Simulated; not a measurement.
## How far PBE and r2SCAN part for SnSe, biaxial strain −1.48 %, plane normal [001], relaxed out of plane

Consider SnSe in the rock salt structure (space group Fm-3m, No. 225; a = 6.0604 Å). Axes: x, y, z lie along the cube axes.

(Cell as relaxed with PBE.)

Levels (PAW, earlier PAW set): PBE (420 eV, scalar-relativistic without spin-orbit coupling); r2SCAN (500 eV, without spin-orbit coupling).

Each level relaxes its own structure.

| base | PBE | r2SCAN |
|---|---|---|
| volume per atom | 27.82 Å³ | 27.26 Å³ |
| lattice parameter a | 6.060 Å | 6.019 Å |

Now apply this change: compressive biaxial strain of 1.48 % in the plane normal to [001], as in epitaxy on a mismatched substrate; the out-of-plane cell vector and the atoms relax.

```tsv
quantity	PBE	r2SCAN
shortest interatomic distance	2.985 Å	…
energy relative to the base (free energy F)	+5.3 meV/atom	…
```

Given the PBE results, estimate those of r2SCAN.


- shortest interatomic distance, r2SCAN: 2.965 Å
- energy relative to the base (free energy F), r2SCAN: +5.7 meV/atom

PBE's shortest interatomic distance lies 0.020 Å above r2SCAN's (0.7 %); PBE's energy relative to the base lies 0.4 meV/atom below r2SCAN's. Neither level is exact; r2SCAN is the comparison here, not a measurement.

Stability against distortions was not tested. The final runs are not spin-polarised.
